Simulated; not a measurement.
For WTe₂ (model structure, started from the 2H-MoS2 type, P6₃/mmc, No. 194, 6 atoms in the cell), PBE (PAW) gives:

| Property | Result |
|---|---|
| equilibrium lattice constant a | 3.559 Å |
| lattice parameter c | 15.347 Å |

**Question.** What does PBE-D3(BJ) (PAW) give for the same quantities?

**Answer.** 
- lattice constant a: 3.500 Å (falls by 1.7 %)
- lattice parameter c: 13.735 Å (falls by 11 %)

Changes are worked out from the printed values.

Unless a cell is named, each level is at its own relaxed cell (PBE 28.06, PBE-D3(BJ) 24.28 Å³/atom).

Levels without +SOC leave out spin–orbit coupling, which shifts energies and cells of such heavy elements.

Caveats: a distance lies near a switch of the dispersion term, which can move the cell (PBE-D3(BJ)). The program's density-functional and Hartree–Fock values are scalar-relativistic unless marked +SOC, with PAW data made under PBE.

A model structure was made by putting elements into a prototype or built by hand; it is no filed structure, need not be a known phase, and can be a saddle point held by its symmetry.
